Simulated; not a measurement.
Starting structure for the (110) surface of zinc-blende ZnS in its 1x1 cell (cut with top plane S + Zn, bottom plane S + Zn).

```xyz
10
Lattice="3.8492 0.0000 0.0000 0.0000 5.4436 0.0000 0.0000 0.0000 27.0000" Properties=species:S:1:pos:R:3 pbc="T T T"
S      0.0000     4.0827     9.6508
Zn     1.9246     2.7218     9.6508
S      1.9246     1.3609    11.5754
Zn     0.0000     0.0000    11.5754
S      0.0000     4.0827    13.5000
Zn     1.9246     2.7218    13.5000
S      1.9246     1.3609    15.4246
Zn     0.0000     0.0000    15.4246
S      0.0000     4.0827    17.3492
Zn     1.9246     2.7218    17.3492
```

These are PBE (plane waves to 420 eV, PAW) values and carry that method's errors.

Set-up: 10 atoms, S5Zn5, 7.7 Å thick at the start (thin: gaps and levels are the slab's own); mesh 6x4x1; 0.025 eV smearing; dipole correction on; all atoms relaxed; start symmetry kept, larger cells not searched; no spin, no spin-orbit, no U.

Which atoms move most when this structure relaxes, how far, and what energy is gained?

the energy falls by 0.96 eV. Moves over a fifth of the largest (Å, atoms counted from 1):

```
atom    Δx     Δy     Δz
----  ----  -----  -----
Zn2   0.00   0.28   0.42
Zn10  0.00   0.28  -0.42
S1    0.00   0.00  -0.13
Zn4   0.00  -0.11  -0.08
Zn8   0.00  -0.11   0.08
S9    0.00   0.00   0.13
```

Path of the relaxation:

```tsv
step	E − E_final (eV)
1	0.957
2	0.319
3	0.037
4	0.001
5	0.000
```
